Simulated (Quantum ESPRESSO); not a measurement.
Input and output of a self-consistent single point for Al (Fm-3m, 1 atom in the cell) (Quantum ESPRESSO).

Level of theory: PBE, PSlibrary PAW (PBE, 3 valence electrons) pseudopotentials (plane waves; Quantum ESPRESSO).

The change in words: lattice scaled by 0.98. Reference geometry:
```
Al
1.0
   -2.06187     0.00000     2.06187
    0.00000     2.06187     2.06187
   -2.06187     2.06187     0.00000
Al
1
Direct
  0.00000   0.00000   0.00000
```

Reference input (self-consistent single point, DFT, PBE, plane waves, PSlibrary PAW (PBE, 3 valence electrons) pseudopotentials): ecutwfc = 35 Ry; ecutrho = 210 Ry; occupations = smearing; smearing = gauss; degauss = 0.0036749 Ry; potentials = {Al: Al.pbe-n-kjpaw_psl.1.0.0.UPF}; K_POINTS = automatic 11 11 11 0 0 0; conv_thr = 1e-11 Ry. This run's input differs from it in these lines:

```diff
@@ -10,3 +10,3 @@
   ibrav = 2
-  celldm(1) = 7.79275433
+  celldm(1) = 7.63690105
   nat = 1
```

Output (repeated stretches shortened):

```
     Self-consistent Calculation

     iteration #  1     ecut=    35.00 Ry     beta= 0.70

     Threshold (ethr) on eigenvalues was too large:
     Diagonalizing with lowered threshold

     total energy              =     -39.50334150 Ry
     estimated scf accuracy    <       0.00539155 Ry

     iteration #  2     ecut=    35.00 Ry     beta= 0.70

     total energy              =     -39.50329575 Ry
     estimated scf accuracy    <       0.00039463 Ry

     iteration #  3     ecut=    35.00 Ry     beta= 0.70

     total energy              =     -39.50330385 Ry
     estimated scf accuracy    <       0.00000052 Ry

     iteration #  4     ecut=    35.00 Ry     beta= 0.70

     total energy              =     -39.50330453 Ry
     estimated scf accuracy    <          3.2E-09 Ry

     iteration #  5     ecut=    35.00 Ry     beta= 0.70

     total energy              =     -39.50330453 Ry
     estimated scf accuracy    <          6.8E-11 Ry

     iteration #  6     ecut=    35.00 Ry     beta= 0.70
     End of self-consistent calculation

     the Fermi energy is     7.9226 ev

!    total energy              =     -39.50330453 Ry
     estimated scf accuracy    <          2.3E-12 Ry
     smearing contrib. (-TS)   =      -0.00010157 Ry
     internal energy E=F+TS    =     -39.50320296 Ry

     convergence has been achieved in   6 iterations

     Forces acting on atoms (cartesian axes, Ry/au):

     atom    1 type  1   force =     0.00000000    0.00000000    0.00000000

     Total force =     0.000000     Total SCF correction =     0.000000

          total   stress  (Ry/bohr**3)                   (kbar)     P=       -0.35
  -0.00000238  -0.00000000   0.00000000           -0.35       -0.00        0.00
  -0.00000000  -0.00000238   0.00000000           -0.00       -0.35        0.00
   0.00000000  -0.00000000  -0.00000238            0.00       -0.00       -0.35

   JOB DONE.
```

The run converged in 6 iterations. Against the reference run the free energy drops by 14.4 meV/atom and the pressure goes from -4.21 to -0.04 GPa.

The starting cell comes from a database of computed structures (which also holds hypothetical and non-ambient phases and stackings), without a prior relaxation at this level. Its lattice was rescaled by a random factor within 2.5 % of one. For this run, on top of that: lattice scaled by 0.98.
